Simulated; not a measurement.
Response to strain in CaTiO3

The parent structure is CaTiO₃ in the cubic perovskite structure (space group Pm-3m, No. 221; a = 3.882 Å; a model cell). Axes: x, y, z lie along the cube axes.

Strains are applied to the cell and any free atomic positions relax; under biaxial strain the out-of-plane vector relaxes too; under stress the whole cell relaxes.

Calculations: PBE (PAW; 420 eV plane waves; spin-orbit coupling left out), earlier PAW set.

Notes on the quantities. energy relative to the base: free energy F.

| change | space group | gap character | energy relative to the base | shortest interatomic distance |
|---|---|---|---|---|
| base | Pm-3m (No. 221) | indirect, R → Γ | 0 meV/atom | 1.941 Å |
| biaxial strain −0.79 %, plane normal [001], relaxed out of plane | P4/mmm (No. 123) | indirect, A → Γ | +1.8 meV/atom | 1.926 Å |
| isotropic strain +1.42 % | Pm-3m (No. 221) | indirect, R → Γ | +11 meV/atom | 1.969 Å |
| uniaxial strain ε_xx = +0.82 % | P4/mmm (No. 123) | indirect, A → Γ | +0.8 meV/atom | 1.941 Å |
| uniaxial strain ε_xx = +2.07 % | P4/mmm (No. 123) | indirect, A → Γ | +4.8 meV/atom | 1.941 Å |
| uniaxial strain ε_zz = −1.11 % | P4/mmm (No. 123) | indirect, A → Γ | +1.6 meV/atom | 1.920 Å |
| uniaxial stress, 1 GPa compression along x | P4/mmm (No. 123) | indirect, A → Γ | +0.1 meV/atom | 1.935 Å |
| uniaxial stress, 5 GPa tension along x | P4/mmm (No. 123) | indirect, A → Γ | ? | ? |

### Question
What belongs in the blanks?

### Answer

- uniaxial stress, 5 GPa tension along x, energy relative to the base: +3.6 meV/atom
- uniaxial stress, 5 GPa tension along x, shortest interatomic distance: 1.933 Å

Beyond what the load breaks, stability against distortions was not tested. All final runs are without spin polarisation. Many cubic perovskites are stable only at high temperature; tilts and polar distortions were not tested. k-point labels follow each cell's own Brillouin zone.
